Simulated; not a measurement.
CsPbCl₃ under load (cubic perovskite in a five-atom cell without octahedral tilts, space group R-3m once strained), PBEsol with spin-orbit coupling, rigid bands. Condition of this run: uniaxial stress along [111] of -2 GPa (compression positive) (the target of the relaxation). Band gap 0.77 eV, N_c = 2.02e18 cm⁻³ and N_v = 1.75e18 cm⁻³ at 300 K, conductivity masses of 0.197 mₑ (electrons) and 0.180 mₑ (holes). Take k_BT = 0.02585 eV.

Problem. A film of it is 8 nm thick. Estimate the confinement energies in an infinite well.

Solution. ħ²π²/(2m t²) = 0.376 eV·nm²/(m/mₑ × t²) gives 29.8 meV for electrons and 32.6 meV for holes, so the gap would widen to about 0.83 eV. Finite barriers and nonparabolic bands lower this, and with several valleys or bands the heaviest mass along the normal sets the lowest level, not this average.

Problem. What built-in voltage has an abrupt junction with N_A = 1e17 and N_D = 1e17 cm⁻³, all dopants ionised?

Solution. V_bi = E_g/e − (k_BT/e) ln(N_c N_v/(N_A N_D)) = 0.77 − 0.02585 × 5.87 = 0.62 V, for the computed gap.

Problem. What thermal injection velocity √(2k_BT/πm) limits a ballistic channel?

Solution. 1.21e7 cm/s for electrons and 1.27e7 cm/s for holes, a ratio of √(m_h/m_e) = 0.956, for dilute carriers.

Rigid bands with the computed gap, which PBEsol with spin-orbit coupling puts far below the measured one in lead halide perovskites, so a real junction's built-in voltage would be much higher; masses take one relaxation time for all states.
